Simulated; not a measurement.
**Sr: uniaxial strain ε_zz = −2.50 %**

Consider Sr in the fcc (Cu type) structure (space group Fm-3m, No. 225; a = 6.029 Å). Axes: x, y, z lie along the cube axes.

One thing is altered: the cell is compressed by 2.50 % along z with no lateral relaxation; the atoms relax in the strained cell.

All numbers come from PBE, PAW, 420 eV (no spin-orbit coupling). Settings: 13×13×13 k-points, 0.05 eV Fermi–Dirac smearing.

```csv
quantity,base,changed,shift
volume per atom,54.78 Å³,53.42 Å³,-1.370 Å³
shortest interatomic distance,426.3 pm,421.0 pm,-5.3 pm
energy relative to the base (free energy F),0 meV/atom,+1.6 meV/atom,+1.6 meV/atom
"pressure (mean of the normal stresses, compression positive)",0.0 GPa,0.3 GPa,+0.3 GPa
band gap,zero,zero,–
"stress (xx, yy, zz, yz, xz, xy; compression positive) (rough)",–,"(0.3, 0.3, 0.4, 0.0, 0.0, 0.0) GPa",–
```

Final structure:

```
CELL_PARAMETERS angstrom
      0.00000     3.01446     2.93910
      3.01446     0.00000     2.93910
      3.01446     3.01446     0.00000
ATOMIC_POSITIONS crystal
  Sr 0.00000 0.00000 0.00000
```

Without a gap, meshes like the base's 13×13×13 leave anisotropic stresses uncertain by several tenths of a GPa, and small strain energies with them. Whether these cells are dynamically stable was not tested.
